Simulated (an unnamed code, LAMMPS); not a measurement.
Σ99 (771) [1-10] symmetric tilt, annealed from start 1, in Si (diamond structure)

Cell 38.48 × 15.47 × 26.61 Å, Si768, 768 atoms. Prepared with modified Tersoff potential of Kumagai et al. (Si.tersoff.mod) (LAMMPS): 40 ps at 1250 K, cooling over 40 ps and minimisation with the cell free along the normal, at the potential's lattice parameter; then scaled to the PBE one. 

That structure was relaxed on with PBE, support functions at accuracy medium on the grid of 420 eV (unnamed code). Basis: localised support functions (accuracy medium) on a full density matrix. k-points: zone centre alone; occupations: Fermi-Dirac, 0.020 eV; spin polarisation not allowed. Scalar-relativistic, no spin-orbit coupling.

The relaxation was stopped after a set number of steps, with force components up to 0.151 eV/Å left.

Q: What does DFT change in the classical structure?

A: The energy falls by 8.4 meV an atom over 14 steps; atoms move by 0.124 Å root mean square, 1.10 Å at most.
```
quantity                                                     classical minimum  after DFT steps
-----------------------------------------------------------  -----------------  ---------------
3-fold atoms (%)                                                           0.1              0.4
4-fold atoms (%)                                                          97.5             98.2
5-fold atoms (%)                                                           2.2              1.4
6-fold atoms (%)                                                           0.1              0.0
spread of bond angles (°)                                                  9.3              8.8
energy over the crystal(s), each by its own level (eV/atom)              0.107            0.091
```
